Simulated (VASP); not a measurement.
InP: energy against volume

InP (zinc blende, F-43m, 26.410 Å³/atom and stress up to 0.07 GPa in the relaxed cell, cube axes along x, y and z) under an equal strain ε along all three axes. PBE in VASP (plane waves, PAW), 480 eV, 10×10×10 Γ-centred mesh, Gaussian smearing 0.05 eV; ions are relaxed, or left where forces stay under 0.02 eV/Å, within the symmetry of each cell.

Here V stands for volume and E for E less E0.

```
volume (Å³/atom)  E less E0 (meV/atom)  pressure (GPa)
----------------  --------------------  --------------
24.8566                          20.09            4.25
25.2390                          11.29            3.09
25.6253                           5.10            2.01
26.0155                           1.38            1.01
26.4097                           0.00            0.07
26.8078                           0.84           -0.79
27.2099                           3.77           -1.59
27.6160                           8.69           -2.33
28.0261                          15.48           -3.01
28.8585                              ?               ?
```

**Question.** Fit E against V with the third-order Birch-Murnaghan form, a cubic in V^(-2/3), and predict the withheld value at V = 28.8585.

**Answer.** With u = V^(-2/3) - 0.1128, the rows have u = 0.0046101, 0.0034212, 0.0022502, 0.0010969, -0.0000393, -0.0011584, -0.0022610, -0.0033474, -0.0044177. Least squares gives E = 0.012 + 290.5·u + 869806·u² + 2583796·u³. Residuals (row less fit): 0.000, 0.000, 0.001, -0.001, -0.002, 0.001, -0.002, 0.001, -0.001; standard error 0.002 (degrees of freedom: 5). Its minimum lies at u = -0.0001671, so V0 = (0.1126329)^(-3/2) = 26.45. There d²E/du² = 1737000 and d³E/du³ = 1.550e7, so B0 = (4/9) × 26.45^(-7/3) × 1737000 × 0.160218 = 59.3 GPa (the last factor turns the table's units into GPa), and B0' = 4 + (2/3) × 0.1126329 × (1.550e7)/1737000 = 4.7. B0' rests on the cubic coefficient alone and has a standard error well under 0.1 from these residuals. At the withheld row, u = -0.0065120, so E = 0.012 + 290.5 × (-0.0065120) + 869806 × (-0.0065120)² + 2583796 × (-0.0065120)³ = 34.292 meV/atom. The calculation gives 34.18 meV/atom, 0.112 meV/atom below the prediction (0.3 % of the calculated value). The row lies outside the fitted rows, so this is an extrapolation. The scatter of the fitted rows lies at the last printed digit.

This level leaves no gap over 0.05 eV at strain 3.00 %. Other structures, which can take over under pressure, weren't tried. The same form fitted to the pressure column gives B0' = 4.7; series where the two differ by over 0.4 aren't shown. Rows are the converged runs of the series near zero and its far end, less any whose ions stayed unrelaxed beside relaxed ones; series whose fitted rows scatter by over a few per cent of the range, as at a crossing or softening among them, aren't shown in this form.
